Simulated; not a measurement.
Base system: LiCl in the rock salt structure (space group Fm-3m, No. 225; a = 5.064 Å). Axes: x, y, z lie along the cube axes.

All numbers come from PBEsol, scalar-relativistic without spin-orbit coupling.

Base values:

The band gap is 6.35 eV, the electron mass comes out as 0.46 mₑ (at Γ) and the volume per atom is 16.23 Å³.

One thing is altered: tensile biaxial strain of 0.50 % in the plane normal to [001], as in epitaxy on a mismatched substrate; the out-of-plane cell vector and the atoms relax.

**Question.** Estimate the effect on the band gap.

**Answer.** The band gap shrinks by 0.05 eV (6.35 eV → 6.30 eV).

**Question.** Predict the new electron mass.

**Answer.** The electron mass stays 0.46 mₑ (at Γ).

**Question.** Predict the new volume per atom.

**Answer.** The volume per atom increases by 0.11 Å³ (16.23 Å³ → 16.34 Å³).

Masses are band curvatures over ±0.01 Å⁻¹ around the edge. No phonon test of stability was made.
